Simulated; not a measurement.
Input:

Host crystal: rock-salt ZrC, a metal or without a clear band gap (PBE).

End structure of Cl on the 1x1 (100) surface of rock-salt ZrC (cut with top plane C + Zr), one in a 2x2 cell, started at the site 'bridge C-Zr (span 2.4 Å)':

```xyz
33
Lattice="6.6594 0.0000 0.0000 0.0000 6.6594 0.0000 0.0000 0.0000 26.5000" Properties=species:S:1:pos:R:3 pbc="T T T"
C      0.0000     0.0000     9.7301
C      0.0000     3.3297     9.7301
C      3.3297     0.0000     9.7301
C      3.3297     3.3297     9.7301
Zr     1.6648     1.6648     9.8094
Zr     1.6648     4.9945     9.8094
Zr     4.9945     1.6648     9.8094
Zr     4.9945     4.9945     9.8094
C      1.6648     1.6648    12.0642
C      1.6648     4.9945    12.0642
C      4.9945     1.6648    12.0642
C      4.9945     4.9945    12.0642
Zr     0.0000     0.0000    12.0905
Zr     0.0000     3.3297    12.0905
Zr     3.3297     0.0000    12.0905
Zr     3.3297     3.3297    12.0905
C     -0.0001    -0.0001    14.3952
C      0.0000     3.3296    14.4488
C      3.3296     0.0000    14.4488
C      3.3295     3.3295    14.4210
Zr     1.6517     1.6517    14.4306
Zr     1.6517     5.0075    14.4305
Zr     5.0075     1.6517    14.4305
Zr     5.0076     5.0076    14.4305
C      1.6823     1.6823    16.7332
C      1.6828     4.9766    16.7328
C      4.9766     1.6828    16.7328
C      4.9762     4.9762    16.7325
Zr    -0.0002    -0.0002    16.9445
Zr    -0.0002     3.3296    16.7198
Zr     3.3296    -0.0002    16.7198
Zr     3.3296     3.3296    16.6918
Cl    -0.0052    -0.0052    19.3862
```

Set-up: 33 atoms, 7.0 Å thick at the start under the adsorbate (thin: gaps and levels are the slab's own); mesh 4x4x1; 0.1 eV smearing; dipole correction on; single point; on the structure that PBE left under its start's symmetry; no spin, no spin-orbit, no U, no dispersion correction. At the end it is bonded to Zr. In PBE it is, or lies within 0.03 eV of, the lowest of the starts that converged; the order may differ at this level.

A negative adsorption energy means that the adsorbate is more stable on the surface than in its reference.

Give the change of the step from the bottom to the top vacuum level, against the clean slab at the level r2SCAN, at the PBE geometry.

1.95 eV

What change of the work function does r2SCAN, at the PBE geometry give?

2.06 eV

Predict the work function of the top face from r2SCAN, at the PBE geometry.

6.05 eV

What adsorption energy against ½ Cl2(g) at the same level does r2SCAN, at the PBE geometry give?

-1.75 eV
